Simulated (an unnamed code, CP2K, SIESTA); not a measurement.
One structure in several programs: InF₃ (R-3c, 8 atoms in the cell)

Band-structure calculation.

```
CELL_PARAMETERS angstrom
      2.60214     1.50235     4.90751
     -2.60214     1.50235     4.90751
      0.00000    -3.00469     4.90751
ATOMIC_POSITIONS crystal
  In 0.50000 0.50000 0.50000
  In 0.00000 0.00000 0.00000
  F  0.39571 0.75000 0.10429
  F  0.60429 0.25000 0.89571
  F  0.10429 0.39571 0.75000
  F  0.89571 0.60429 0.25000
  F  0.75000 0.10429 0.39571
  F  0.25000 0.89571 0.60429
```

Shared settings, as the unnamed code writes them: kpoints.mp_grid.grid = 5 5 5; scf.occupations.method = fermi_dirac; scf.occupations.width = 0.05 eV. Potentials and cutoffs stand in the table.

```csv
code,model,gap along the path (eV),smallest direct gap (eV),cutoff
SIESTA,"LDA PW92, numerical atomic orbitals DZP, PseudoDojo LDA standard norm-conserving potentials (rewritten from UPF to PSML)",3.83,3.85,grid 300 Ry
unnamed code,"LDA (PW92), PAW files made with PBE",4.05,4.05,default
CP2K,"LDA (Pade form), GPW, DZVP-MOLOPT-SR-GTH basis, GTH-PADE potentials (GTH_POTENTIALS)",3.89,3.92,grid 550 Ry
```

The spread over the programs that give each value: gap along the path within 0.22 eV; smallest direct gap within 0.20 eV. The paths differ: the unnamed code ran only Γ–L–B1, while SIESTA and CP2K also ran B–Z–Γ–X, Q–F–P1–Z and L–P. The unnamed code's short path misses its band edges: on its k-mesh the gap is 4.04 eV, so its two equal values don't show that the gap is direct.

SIESTA and CP2K use small atom-centred bases, whose incompleteness enters pressures, forces and empty levels differently from a plane-wave cutoff.

The starting cell comes from a database of computed structures (which also holds hypothetical and non-ambient phases and stackings), without a prior relaxation at this level.

Left out of this page: Quantum ESPRESSO (not drawn, or without a comparable value).

Keys are those of the unnamed code.
